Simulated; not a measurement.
SiC (wurtzite, 2H), pyramidal II {11-22} plane, cut in the gap of 0.33 Å between CC and SiSi layers, slip along 1/3<11-23>. One fault in a tilted periodic cell of 24 layers (15.842 Å high, held); atoms relax along the normal alone, which with the held height raises the peaks somewhat. Slip vector 5.942 Å long. k-points: Γ-centred 5×5×2 mesh; occupations: Fermi-Dirac, 0.050 eV; spin polarisation not allowed. No spin-orbit coupling.

Q: Predict the shape of the fault-energy line (peak, inner minima, steepest slope) from PBE.

A: 
- highest fault energy on the line = 6150 mJ/m² at 0.72 of the slip
- first maximum (unstable fault energy) = 5950 mJ/m² at 0.28
- inner minima (faults that can rest on this line) = 3220 mJ/m² at 0.50
- steepest rise (ideal shear stress of rigid slip, from neighbouring points) = 59 GPa
- pressure of the held cell at the peak = -0.90 GPa
(fraction of slip, γ (mJ/m²)): (0.000, 0); (0.056, 570); (0.111, 2114); (0.167, 4066); (0.222, 5534); (0.278, 5954); (0.333, 5513); (0.389, 4624); (0.444, 3738); (0.500, 3223); (0.556, 3308); (0.611, 4100); (0.667, 5334); (0.722, 6154); (0.778, 5667); (0.833, 3992); (0.889, 2041); (0.944, 555)
